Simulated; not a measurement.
# Response to strain in BaZrO3

Consider BaZrO$_{3}$ in the cubic perovskite structure (space group Pm-3m, No. 221; a = 4.181 Å). Axes: x, y, z lie along the cube axes.

Strains are applied to the cell and any free atomic positions relax; under biaxial strain the out-of-plane vector relaxes too.

Computed with PBEsol/PAW, no SOC.

Notes on the quantities. band gap: an upper bound: an edge found on the path is not a true extremum; the base alone.

```tsv
variant	band gap	ratio −ε⊥/ε∥
base	3.17 eV	–
biaxial strain +0.60 %, plane normal [001], relaxed out of plane	3.12 eV	–
biaxial strain +1.20 %, plane normal [001], relaxed out of plane	3.07 eV	0.49
biaxial strain +1.80 %, plane normal [001], relaxed out of plane	3.02 eV	0.48
biaxial strain +2.40 %, plane normal [001], relaxed out of plane	2.98 eV	0.47
biaxial strain +3.00 %, plane normal [001], relaxed out of plane	2.93 eV	0.46
```

Whether these cells are dynamically stable was not tested.
